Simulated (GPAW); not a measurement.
# Short convergence ladders for Fe (Im-3m, 1 atom in the cell)

```yaml
crystal:
  lattice:
    - [-1.43070, 1.43070, 1.43070]
    - [1.43070, -1.43070, 1.43070]
    - [1.43070, 1.43070, -1.43070]
  atoms:
    - { symbol: Fe, position: [0.00000, 0.00000, 0.00000], spin: 2.5 }
```
(The spins are starting values, not results.)

Base method: PBE, GPAW PAW datasets PBE (gpaw-data 1.0.1) (plane waves; GPAW 25.7.0).

Base settings: spinpol = true; mode = pw; ecut = 800 eV; xc = PBE; kpts = 8 8 8; mesh shift (steps) = 0 0 0; occupations.name = methfessel-paxton; occupations.width = 0.1 eV; occupations.order = 0; nbands = -5.

The count of work is k-points × plane waves × bands × iterations; it is no time. Core times come from one kind of shared machine, to one figure; runs under 30 s give none.

**The k-point mesh at a smearing width of 0.05 eV**

In this ladder: occupations.width = 0.05 eV.

Only quantities that move along the ladder and can be compared are tabulated.

The net moment ends at 2.21 against 2.35 μB/atom in the base run. The coarse mesh of the base run is the cause, not the smearing width: at 8 8 8 both widths give 2.35 μB/atom.

| kpts | free energy less the last step's (meV/atom) | pressure (GPa) | net moment (μB/atom) | count of work / last | core time / last (rough) |
|---|---|---|---|---|---|
| 6 6 6 | -35.97 | -4.96 | 2.222 | 0.017 | – |
| 8 8 8 | 10.84 | -1.33 | 2.352 | 0.029 | – |
| 12 12 12 | -1.61 | -3.59 | 2.248 | 0.088 | 0.1 |
| 18 18 18 | -0.59 | -5.09 | 2.179 | 0.28 | 0.5 |
| 21 21 21 | 1.28 | -4.36 | 2.210 | 0.56 | 0.5 |
| 31 31 31 | 0.00 | -4.51 | 2.208 | 1.0 | 1 |

Coarsest kpts that holds the free energy within 5 meV/atom of the last step, with all finer ones: 12 12 12, at 0.088 of the last step's count of work and about 0.1 of the last step's time; the step before is off by 11 meV/atom.

Coarsest kpts that holds the pressure within 0.5 GPa of the last step, with all finer ones: 21 21 21; the step before is off by 0.58 GPa.

Coarsest kpts that holds the net moment within 0.02 μB/atom of the last step, with all finer ones: 21 21 21; the step before is off by 0.029 μB/atom.

**The mesh under tetrahedron occupations**

In this ladder: occupations.name = improved-tetrahedron-method; occupations.width = default; occupations.order = default.

Only quantities that move along the ladder and can be compared are tabulated.

```tsv
kpts	free energy less the last step's (meV/atom)	pressure (GPa)	net moment (μB/atom)	count of work / last	core time / last (rough)
7 7 7	3.24	-4.35	2.221	0.028	–
10 10 10	-0.36	-4.54	2.200	0.067	0.08
16 16 16	0.60	-4.43	2.210	0.18	0.1
24 24 24	0.12	-4.48	2.208	0.55	0.6
30 30 30	0.00	-4.48	2.209	1.0	1
```

Coarsest kpts that holds the pressure within 0.1 GPa of the last step, with all finer ones: 10 10 10, at 0.067 of the last step's count of work and about 0.08 of the last step's time; the step before is off by 0.12 GPa.

Coarsest kpts that holds the net moment within 0.01 μB/atom of the last step, with all finer ones: 10 10 10, at 0.067 of the last step's count of work and about 0.08 of the last step's time; the step before is off by 0.013 μB/atom.

Coarsest kpts that holds the free energy within 0.5 meV/atom of the last step, with all finer ones: 24 24 24; the step before is off by 0.60 meV/atom.

On the base run: the starting cell has typed, rounded lattice constants, without a prior relaxation at this level. Its lattice was rescaled by up to half a per cent. With one magnetic atom in the cell only a parallel order is possible.
